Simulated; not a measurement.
This concerns the energy of configuration A over configuration B. The value is E(A) − E(B).

Cell A: a slab of composition Ru10 built on Ru (hcp, P6₃/mmc) (0001), with 9 atoms on that crystal's sites, 10 atoms, hexagonal cell of 2.72 Å (6.4 Å²), symmetry P3m1, 19.2 Å thick under 16 Å of vacuum, in-plane vectors held at the crystal's; planes from bottom to top: Ru × 10; spin state with PBE: run without spin, k-point mesh 20×20×1.
```
Ru
1.0
    2.72180     0.00000     0.00000
    1.36090     2.35714     0.00000
    0.00000     0.00000    35.41796
Ru
10
Direct
  0.66667   0.66667   0.22901
  0.00000   0.00000   0.28729
  0.66667   0.66667   0.34805
  0.00000   0.00000   0.40893
  0.66667   0.66667   0.46954
  0.00000   0.00000   0.53012
  0.66667   0.66667   0.59072
  0.00000   0.00000   0.65092
  0.66667   0.66667   0.71314
  0.33333   0.33333   0.77229
```

Cell B: a slab of Ru (hcp, P6₃/mmc) cut along (0001), 10 atoms, hexagonal cell of 2.72 Å (6.4 Å²), symmetry P-3m1, 19.2 Å thick under 16 Å of vacuum, in-plane vectors held at the crystal's; planes from bottom to top: Ru × 10; all atoms within 0.5 Å of the crystal's sites, so no reconstruction; spin state with PBE: run without spin, k-point mesh 20×20×1.
```
Ru
1.0
    2.72180     0.00000     0.00000
    1.36090     2.35714     0.00000
    0.00000     0.00000    35.41796
Ru
10
Direct
  0.66667   0.66667   0.22925
  0.00000   0.00000   0.28749
  0.66667   0.66667   0.34822
  0.00000   0.00000   0.40915
  0.66667   0.66667   0.46980
  0.00000   0.00000   0.53020
  0.66667   0.66667   0.59085
  0.00000   0.00000   0.65178
  0.66667   0.66667   0.71251
  0.00000   0.00000   0.77075
```

All numbers come from an electronic-structure code, plane waves with PAW, its PAW set soft_1, cutoff 420 eV, 500 eV for r2SCAN. The structures are at rest with PBE, within the held lattices; other levels are single points on them. Neutral cells; Fermi-Dirac smearing of at most 0.10 eV in the solids, energies taken to zero width. The lattices are those relaxed with PBE or held as stated, so at other levels the solids can be strained, which adds to the spread. A dispersion term (D3(BJ), or D4 for r2SCAN) was computed beside these levels and is taken off wherever the name lacks it. Nuclei at rest; no vibrational terms. No structure search was made; lower ones may exist. No correction for cell size. Cell A has symmetry P3m1 and got no random move, so less symmetric positions, which may lie lower, weren't tried.

Task: Estimate the value that PBE returns for this input.

Result: 0.16 eV for A less B, so B lies lower.

Task: List the value at the remaining levels and say how far they part.

Result: 
```
Level   value (eV)  less PBE
------  ----------  --------
r2SCAN        0.19      0.03
```

The levels span only 0.03 eV, too little to tell them apart.
